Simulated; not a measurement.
zinc-blende BP, cell B32P32, at 100 K and a fixed volume of 11.76 Å³/atom (total pressure 2.0 GPa in the classical run, on this k-sampling). Method: PBE (plane waves, PAW). k-points: Γ only. The nuclei were sampled twice by Langevin dynamics: as classical particles (3.0 ps), and as quantum particles by path-integral MD with a ring of 14 beads (0.4 ps). The classical run's thermal shifts were scaled from its mean of 99 K to the target. k_BT = 8.6 meV.

### Question
Are classical nuclei good enough here for the energy, the pressure and the atoms' spread?

### Answer
The quantum kinetic energy is 3.90 times 3k_BT/2; the total energy differs by +75 meV/atom (statistical error below 1 meV/atom) and the pressure by +1.08 ± 0.01 GPa. U_iso of B goes from 0.0007 Å² to 0.0026 Å²; U_iso of P goes from 0.0007 Å² to 0.0015 Å². Classical nuclei miss much here.
